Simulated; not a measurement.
Start of a relaxation of In(As,Sb) alloy cell In8AsSb7 (zinc blende start), prepared with a machine-learned potential:

```xyz
16
Lattice="0.0000 6.5784 6.5784 6.5784 0.0000 6.5784 6.5784 6.5784 0.0000" Properties=species:S:1:pos:R:3 pbc="T T T"
In    -0.0070    -0.0070    -0.0070
In     3.2962     3.2962    -0.0070
In     3.2962    -0.0070     3.2962
In     6.6698     3.1979     3.1979
In    -0.0070     3.2962     3.2962
In     3.1979     6.6698     3.1979
In     3.1979     3.1979     6.6698
In     6.6698     6.6698     6.6698
Sb     1.6446     1.6446     1.6446
Sb     4.9338     4.9338     1.6763
Sb     4.9338     1.6763     4.9338
Sb     8.1913     4.9338     4.9338
Sb     1.6763     4.9338     4.9338
Sb     4.9338     8.1913     4.9338
Sb     4.9338     4.9338     8.1913
As     8.2231     8.2231     8.2231
```

Method: PBE (plane waves to 420 eV, PAW). Spin–orbit coupling is left out. Its k-point mesh 4×4×4, Fermi–Dirac width 0.01 eV.

Held fixed: nothing of the cell; free forces relaxed under 0.03 eV/Å.

### Question
What does it relax into, and how much energy is released?

### Answer
The energy falls by 0.060 eV, and the end has space group F-43m, which the start had and the run cannot lower.

```xyz
16
Lattice="0.0000 6.5802 6.5802 6.5802 0.0000 6.5802 6.5802 6.5802 0.0000" Properties=species:S:1:pos:R:3 pbc="T T T"
In    -0.0045    -0.0045    -0.0045
In     3.2946     3.2946    -0.0045
In     3.2946    -0.0045     3.2946
In     6.6409     3.2294     3.2294
In    -0.0045     3.2946     3.2946
In     3.2294     6.6409     3.2294
In     3.2294     3.2294     6.6409
In     6.6409     6.6409     6.6409
Sb     1.6450     1.6450     1.6450
Sb     4.9351     4.9351     1.6532
Sb     4.9351     1.6532     4.9351
Sb     8.2170     4.9351     4.9351
Sb     1.6532     4.9351     4.9351
Sb     4.9351     8.2170     4.9351
Sb     4.9351     4.9351     8.2170
As     8.2252     8.2252     8.2252
```
